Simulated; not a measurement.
## (InAs)7/(CdS)7 zinc blende (110) superlattice on InAs (CdS held in this type, which need not be the stable form) (the substrate's cell is 0.2 % off cubic on its mesh, so the two in-plane strains differ)

A (110) superlattice of 7 layers of InAs and 7 of CdS (both in the zinc blende type), in-plane lattice that of InAs; the cell holds In7As7Cd7S7 (CdS held in this type, which need not be the stable form); the substrate's cell, relaxed on its own mesh, departs from cubic by 0.2 %. Offsets are the edge of CdS less that of InAs.

Levels used, each named beside its values: PBE (plane waves to 420 eV, PAW); HSE06 (plane waves to 420 eV, PAW); HSE06 with spin-orbit coupling (plane waves to 420 eV, PAW). Geometries and values that name no level are of the first. Values not marked SOC have no spin–orbit coupling; PBE gaps are too small against experiment. Its k-point mesh 7×5×1, Fermi–Dirac width 0.01 eV. HSE06 ran on meshes of its own (4×3×1, 5×3×5); its edges and gaps are taken over the mesh and over extra points off it, mostly where PBE has its edges.

* **period**: 29.49 Å
* **in-plane lattice vector**: 4.378 Å
* **strain of bulk CdS held on this lattice, in plane and along the normal**: +4.48 and +4.27 %, then -3.61 %
* **PBE gap of the superlattice over the mesh and listed points off it**: under 0.05 eV
* **HSE06 gap of the superlattice over the mesh and listed points off it**: 0.36 eV
* **HSE06+SOC gap of the superlattice over the mesh and listed points off it**: 0.30 eV
* **valence offset with the HSE06 line-up**: -1.23 eV
* **conduction offset with the HSE06 line-up**: +0.32 eV

```xyz
28
Lattice="4.3777 0.0000 0.0000 0.0000 6.1789 0.0000 0.0000 0.0000 29.4897" Properties=species:S:1:pos:R:3 pbc="T T T"
In     0.0000    -0.0436     0.0235
As     2.1889     1.4816    -0.0552
In     2.1889     2.9490     2.1627
As     0.0000     4.5085     2.1518
In     0.0000    -0.1261     4.3444
As     2.1889     1.4256     4.3599
In     2.1889     2.9677     6.5439
As     0.0000     4.5179     6.5439
In     0.0000    -0.1261     8.7434
As     2.1889     1.4256     8.7278
In     2.1889     2.9490    10.9250
As     0.0000     4.5085    10.9359
In     0.0000    -0.0436    13.0642
As     2.1889     1.4816    13.1429
Cd     2.1889     3.1814    15.1862
S      0.0000     4.6898    15.2193
Cd     0.0000     0.1714    17.2457
S      2.1889     1.6159    17.2640
Cd     2.1889     3.2484    19.2755
S      0.0000     4.7104    19.2572
Cd     0.0000     0.1533    21.2887
S      2.1889     1.6153    21.2887
Cd     2.1889     3.2484    23.3019
S      0.0000     4.7104    23.3203
Cd     0.0000     0.1714    25.3317
S      2.1889     1.6159    25.3134
Cd     2.1889     3.1814    27.3912
S      0.0000     4.6898    27.3581
```
